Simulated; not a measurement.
A (20,0) carbon nanotube has 80 atoms in a period of 4.272 Å, a mean diameter of 15.74 Å, and lies 31 meV/atom over the flat sheet relaxed at the same level.

Method: PBE (plane waves to 420 eV, PAW). Mesh 1×1×18. No spin polarisation. Isolated but for its images some 11 Å away. An idealised model, rolled from the flat sheet. It keeps the symmetry and period of its start, so it need not be a minimum against all distortions.

Q: Which bending rigidity of the sheet does this imply in the thin-plate picture?

A: A plate bent to radius R stores D/(2R²) an area. The area an atom is π × 15.74 × 4.272/80 = 2.64 Å², so the stored energy is 0.031/2.64 = 0.0117 eV/Å². With R = 7.870 Å, D = 2R² × 0.0117, a little over 1.4 eV. The last digit is uncertain, since the 31 meV/atom is itself rounded.
